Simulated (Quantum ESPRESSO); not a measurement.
**Habitual settings against a tight run: a (001) slab of Be (cut from a parent of space group no. 194; 8 atoms in the cell)**

Self-consistent single point.

```
Be
1.0
    2.24187     0.00000     0.00000
   -1.12093     1.94151     0.00000
    0.00000     0.00000    24.78160
Be
8
Direct
  0.00000   0.00000   0.46316
  0.00000   0.00000   0.31579
  0.33333   0.66667   0.24211
  0.66667   0.33333   0.38947
  0.00000   0.00000   0.75789
  0.00000   0.00000   0.61052
  0.33333   0.66667   0.53684
  0.66667   0.33333   0.68420
```

Level of theory: PBE, GBRV 1.5 ultrasoft (PBE) pseudopotentials (plane waves; Quantum ESPRESSO).

Base settings: ecutwfc = 40 Ry; ecutrho = 200 Ry; occupations = smearing; smearing = fermi-dirac; degauss = 0.0073499 Ry; mixing_mode = local-TF; potentials = {Be: be_pbe_v1.4.uspp.F.UPF}; K_POINTS = automatic 17 17 1 0 0 0; conv_thr = 1e-08 Ry; mixing_beta = 0.4.

Tight run (finer mesh or higher cutoff; not a proven limit): ecutwfc: 40 Ry → 56 Ry; ecutrho: 200 Ry → 280 Ry; conv_thr: 1e-08 Ry → 7.3e-11 Ry; K_POINTS: automatic 17 17 1 0 0 0 → automatic 23 23 1 0 0 0. It gave Fermi level (on the code's own zero) 2.75 eV; pressure averaged over the cell with its vacuum -0.85 GPa; largest force (vector length) 0.176 eV/Å.

Quick runs, as changes from the base:
- A: the base itself
- B: ecutwfc: 40 Ry → 24 Ry; ecutrho: 200 Ry → 120 Ry; degauss: 0.0073499 Ry → 0.0099958 Ry; conv_thr: 1e-08 Ry → 7.3e-05 Ry; K_POINTS: automatic 17 17 1 0 0 0 → automatic 1 1 1 0 0 0
- C: ecutwfc: 40 Ry → 24 Ry; ecutrho: 200 Ry → 120 Ry; smearing: fermi-dirac → marzari-vanderbilt; degauss: 0.0073499 Ry → 0.019992 Ry; K_POINTS: automatic 17 17 1 0 0 0 → automatic 3 3 1 0 0 0
- D: ecutwfc: 40 Ry → 20 Ry; ecutrho: 200 Ry → 100 Ry; smearing: fermi-dirac → marzari-vanderbilt; degauss: 0.0073499 Ry → 0.0147 Ry; K_POINTS: automatic 17 17 1 0 0 0 → automatic 2 2 1 0 0 0
- E: ecutwfc: 40 Ry → 32 Ry; ecutrho: 200 Ry → 160 Ry; K_POINTS: automatic 17 17 1 0 0 0 → automatic 6 6 1 0 0 0
- F: ecutwfc: 40 Ry → 20 Ry; ecutrho: 200 Ry → 100 Ry; smearing: fermi-dirac → gaussian; degauss: 0.0073499 Ry → 0.0147 Ry; conv_thr: 1e-08 Ry → 7.3e-06 Ry; pseudopotentials: {Be: be_pbe_v1.4.uspp.F.UPF} → {Be: be_lda_v1.4.uspp.F.UPF}; K_POINTS: automatic 17 17 1 0 0 0 → automatic 8 8 1 0 0 0 [LDA (PZ)]

Energies are extrapolated to zero smearing width, which holds to low order in the width alone (under cold and Methfessel-Paxton smearing the free energy itself is taken).

Dashes: energy of F, another energy zero.

† marks runs with another functional, U, potentials or spin treatment: their distance from the tight run is not a convergence error alone.

The count of work is k-points × plane waves × bands × iterations; it is no time. 

The starting cell was generated: these elements placed on a structure prototype, without a prior relaxation; it need not be a known phase or ordering of this composition. The slab is cut from that crystal, and its faces are unrelaxed. Its lattice was rescaled in the plane by a random factor within 2.5 % of one. The two faces of this cut differ, and no dipole correction was used.

```tsv
run	energy less tight (meV/atom)	largest miss in a force vector (eV/Å)	count of work / tight
A	1.5	0.015	0.31
B	-6413.8	1.946	0.0034
C	997.2	0.495	0.021
D	2162.7	0.680	0.016
E	97.2	0.221	0.055
F†	–	0.286	0.031
```

Among the runs at the tight run's level, the energy misses run from 1.5 to 6413.8 meV/atom.
